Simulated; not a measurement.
Start of a relaxation of bismuthene on bismuthene (facing atoms over hollows or bridges; bismuthene a predicted or substrate-bound sheet, here free):

```xyz
4
Lattice="4.2788 0.0000 0.0000 -2.1394 3.7055 0.0000 0.0000 0.0000 24.8300" Properties=species:S:1:pos:R:3 pbc="T T T"
Bi     0.0000     2.4703     9.0000
Bi     2.1394     1.2352    10.7400
Bi     0.0000     0.0000    14.0900
Bi     2.1394     1.2352    15.8300
```

All values below come from PBE (plane waves to 420 eV, PAW). Spin–orbit coupling is left out. Its k-point mesh 9×9×1, Fermi–Dirac width 0.01 eV. A dipole correction is on.

Without a dispersion term the force test is met over a range of spacings. Held fixed: the whole cell; free forces relaxed under 0.012 eV/Å.

Task: What does it relax into, and how much energy is released?

Result: The energy falls by 0.013 eV, and the end has space group P3m1, which the start had and the run cannot lower; the largest move of an atom within the cell is 0.159 Å (Bi3).

```xyz
4
Lattice="4.2788 0.0000 0.0000 -2.1394 3.7055 0.0000 0.0000 0.0000 24.8300" Properties=species:S:1:pos:R:3 pbc="T T T"
Bi     0.0000     2.4703     9.1407
Bi     2.1394     1.2352    10.8975
Bi     0.0000     0.0000    13.9314
Bi     2.1394     1.2352    15.6904
```
